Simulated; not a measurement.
By PBEsol, the system below comes out a metal.

Consider the following.

```yaml
crystal:
  lattice:
    - [2.81075, 0.00000, 0.00000]
    - [0.00000, 2.81075, 0.00000]
    - [0.00000, 0.00000, 4.06642]
  atoms:
    - { symbol: Ti, position: [0.50000, 0.50000, 0.50000] }
    - { symbol: Al, position: [0.00000, 0.00000, 0.00000] }
```

Space group of this cell: P4/mmm. The cell is taken as given; by PBEsol its mean pressure is -2.1 GPa.

These are PBEsol (plane waves, PAW) values and carry that method's errors.

Varied: the period of the mesh across the current. Costs are rough processor-time ratios of whole runs on one shared host; the tightest setting serves as the reference and is not exact either. The current runs along the normal of (001).

| setting | rough cost against the tightest | ballistic conductance per area (both spins) (× 10¹⁵ S/m²) |
|---|---|---|
| 10×10 | about 1/8 | 0.75 |
| 16×16 | about 1/6 | 0.76 |
| 24×24 | about 1/5 | 0.73 |
| 40×40 | about 1/2 | 0.74 |
| 72×72 | 1 | 0.73 |

Task: Which is the loosest setting from which on the ballistic conductance per area (both spins) stays within 0.073 × 10¹⁵ S/m² of the tightest one?

Result: 10×10; its cost against the tightest setting's is about 1/8. Every setting of the series meets this tolerance; the loosest misses by 0.019 × 10¹⁵ S/m².
